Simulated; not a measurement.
SnS (Cmcm, No. 63, 4 atoms in the cell; start mp-559676; a measured phase of this formula has another space group) was calculated with r²SCAN (plane waves, PAW).

Input:

Input:
```yaml
crystal:
  lattice:
    - [2.0427890378, -5.9094765223, 0.0]
    - [2.0427890378, 5.9094765223, 0.0]
    - [0.0, 0.0, 4.088986614]
  atoms:
    - { symbol: Sn, position: [0.872135031, 0.127864969, 0.75] }
    - { symbol: Sn, position: [0.127864969, 0.872135031, 0.25] }
    - { symbol: S, position: [0.6546447611, 0.3453552389, 0.75] }
    - { symbol: S, position: [0.3453552389, 0.6546447611, 0.25] }
basis:
  ecutwfc: 560
  ecutrho_ratio: 4
  xc_grid: 3
kpoints:
  mp_grid: { grid: [10, 10, 8] }
  band_path:
    path:
      - [0.0, 0.0, 0.0]
      - [-0.125, 0.125, 0.0]
      - [-0.25, 0.25, 0.0]
      - [-0.375, 0.375, 0.0]
      - [-0.5, 0.5, 0.0]
      - [-0.463312, 0.536688, 0.0]
      - [-0.426625, 0.573375, 0.0]
      - [-0.389937, 0.610063, 0.0]
      - [-0.353249, 0.646751, 0.0]
      - [-0.316561, 0.683439, 0.0]
      - [-0.279874, 0.720126, 0.0]
      - [0.279874, 0.279874, 0.0]
      - [0.244889, 0.244889, 0.0]
      - [0.209905, 0.209905, 0.0]
      - [0.174921, 0.174921, 0.0]
      - [0.139937, 0.139937, 0.0]
      - [0.104953, 0.104953, 0.0]
      - [0.069968, 0.069968, 0.0]
      - [0.034984, 0.034984, 0.0]
      - [0.0, 0.0, 0.071429]
      - [0.0, 0.0, 0.142857]
      - [0.0, 0.0, 0.214286]
      - [0.0, 0.0, 0.285714]
      - [0.0, 0.0, 0.357143]
      - [0.0, 0.0, 0.428571]
      - [0.0, 0.0, 0.5]
      - [0.034984, 0.034984, 0.5]
      - [0.069968, 0.069968, 0.5]
      - [0.104953, 0.104953, 0.5]
      - [0.139937, 0.139937, 0.5]
      - [0.174921, 0.174921, 0.5]
      - [0.209905, 0.209905, 0.5]
      - [0.244889, 0.244889, 0.5]
      - [0.279874, 0.279874, 0.5]
      - [-0.279874, 0.720126, 0.5]
      - [-0.316561, 0.683439, 0.5]
      - [-0.353249, 0.646751, 0.5]
      - [-0.389937, 0.610063, 0.5]
      - [-0.426625, 0.573375, 0.5]
      - [-0.463312, 0.536688, 0.5]
      - [-0.5, 0.5, 0.5]
      - [-0.5, 0.5, 0.428571]
      - [-0.5, 0.5, 0.357143]
      - [-0.5, 0.5, 0.285714]
      - [-0.5, 0.5, 0.214286]
      - [-0.5, 0.5, 0.142857]
      - [-0.5, 0.5, 0.071429]
      - [0.0, 0.0625, 0.0]
      - [0.0, 0.125, 0.0]
      - [0.0, 0.1875, 0.0]
      - [0.0, 0.25, 0.0]
      - [0.0, 0.3125, 0.0]
      - [0.0, 0.375, 0.0]
      - [0.0, 0.4375, 0.0]
      - [0.0, 0.5, 0.0]
      - [0.0, 0.5, 0.071429]
      - [0.0, 0.5, 0.142857]
      - [0.0, 0.5, 0.214286]
      - [0.0, 0.5, 0.285714]
      - [0.0, 0.5, 0.357143]
      - [0.0, 0.5, 0.428571]
      - [0.0, 0.5, 0.5]
      - [0.0, 0.4375, 0.5]
      - [0.0, 0.375, 0.5]
      - [0.0, 0.3125, 0.5]
      - [0.0, 0.25, 0.5]
      - [0.0, 0.1875, 0.5]
      - [0.0, 0.125, 0.5]
      - [0.0, 0.0625, 0.5]
      - [-0.125, 0.125, 0.5]
      - [-0.25, 0.25, 0.5]
      - [-0.375, 0.375, 0.5]
    npoints: 1
hamiltonian:
  xc: r2scan
  dispersion: none
  pseudopotentials: { paw: { folder: ./paw }, kind: paw }
scf:
  occupations: { method: fermi_dirac, width: 0.01 }
  convergence: { dr2_threshold: 0.0000000004 }
output:
  forces: true
  stress: true
  eigenvalues: true
  write_bands: true
```

Excerpt of the program's output:

```
Crystal: 4 atoms, lattice volume = 98.723 Å³
Basis set: ecut = 560 eV, 2955 PW (Γ), exchange–correlation on 150×150×96 points (27 copies of the dense FFT grid, shifted against one another)
Bands: 24, of which v1, the nominal top of the filled ones, is band 20 counted from 1 (19 counted from 0)
Symmetry: 8 space group operations
Space group: Cmcm (ITA 63), of the structure as read, at distance tolerance 4.6e-5 Å
k-points: 155 of 800
Initial density: superposition of atomic densities (chi_scale 0.1, normalization cell, long waves kept (reshape's long-wave potential 0.03 eV rms))
Functional: x = r2scan, c = r2scan; τ floored in thin density (d = 2e-4 eV/Å³)
SCF iter   1: F=—  HF=-13890.798183 eV  |F-HF|=—  |Δ(HF+E_count)|=         —  Δρ=2.45e-2  dr2=6.48e-1  dr2_τ=1.66e-2
SCF iter   2: F=—  HF=-13890.822822 eV  |F-HF|=—  |Δ(HF+E_count)|=   2.46e-2  Δρ=1.36e-2  dr2=1.64e-1  dr2_τ=2.73e-3
  ...
SCF iter   8: F=—  HF=-13890.872408 eV  |F-HF|=—  |Δ(HF+E_count)|=   3.31e-8  Δρ=1.94e-6  dr2=5.34e-9  dr2_τ=1.61e-10
SCF iter   9: F=-13890.872408 eV  HF=-13890.872408 eV  |F-HF|=1.44e-10  |Δ(HF+E_count)|=  7.64e-11  Δρ=4.26e-7  dr2=2.80e-10  dr2_τ=7.58e-12
SCF 1 converged in 9 iterations: F = -13890.872408 eV  dr2 = 2.80e-10
SCF converged after 9 iterations
Free energy (F): -13890.872408 eV
Internal energy: -13890.872408 eV  (E = F + TS)
E sigma→0 (E₀):  -13890.872408 eV
Fermi energy:    8.380261 eV
--- Forces (eV/Å), atoms counted from 1 ---
  atom   1  Sn    -0.00000000    -0.00100988     0.00000000
  atom   2  Sn     0.00000000     0.00100988    -0.00000000
  atom   3  S      0.00000000     0.00117986    -0.00000000
  atom   4  S     -0.00000000    -0.00117986     0.00000000
--- Stress (GPa, compression-positive) ---
       -0.002775      -0.000000       0.000000
       -0.000000       0.009920      -0.000000
        0.000000      -0.000000      -0.001977
  P = ⅓ Tr σ = 0.0017 GPa (0.017 kbar)
```

The PAW data were made under PBE.

Note: the cell has widely spaced layers and the level no dispersion term, so their spacing and the moduli can rest on weak binding.

A start named mp-… is a Materials Project structure, which need not be a measured phase.

The program is a code for electronic structure.
